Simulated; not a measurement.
# ZnTe (zinc blende type) under epitaxial strain on (001)

In-plane vectors held, the normal and the atoms relaxed at PBE; strains carry about 0.1 % of mesh error. Materials are held in the type named, stable or not.

Values marked by level come from PBE (plane waves to 420 eV, PAW); HSE06 (plane waves to 420 eV, PAW). Geometries and values that name no level are of the first. Spin–orbit coupling is left out; with elements this heavy it can move edges by tenths of an eV. HSE06 ran on meshes of its own (5×5×3); its edges and gaps are taken over the mesh and over extra points off it, mostly where PBE has its edges.

```csv
in-plane lattice of,strain a1 (%),strain a2 (%),strain along the normal (%),PBE gap (eV),HSE06 gap (eV),HSE06+SOC gap (eV)
ZnSe,-7.23,-7.23,+7.44,1.06,2.07,–
InP -3 %,-6.44,-6.44,+6.63,1.08,–,–
ZnSe +1 %,-6.30,-6.30,+6.49,1.08,–,–
InP -1 %,-4.52,-4.52,+4.66,1.11,–,–
ZnSe +3 %,-4.45,-4.45,+4.59,1.11,–,–
InP,-3.55,-3.55,+3.65,1.11,–,–
ZnTe -1 %,-1.00,-1.00,+1.04,1.09,–,–
GaSb,+0.68,+0.68,-0.76,1.01,–,–
CdTe -3 %,+3.88,+3.88,-4.26,0.74,–,–
CdTe -1 %,+6.02,+6.02,-6.72,0.57,–,–
CdTe,+7.09,+7.09,-7.99,0.49,–,–
CdTe +2 %,+9.23,+9.23,-10.64,0.33,–,–
CdTe +3 %,+10.30,+10.30,-12.01,0.26,–,–
```
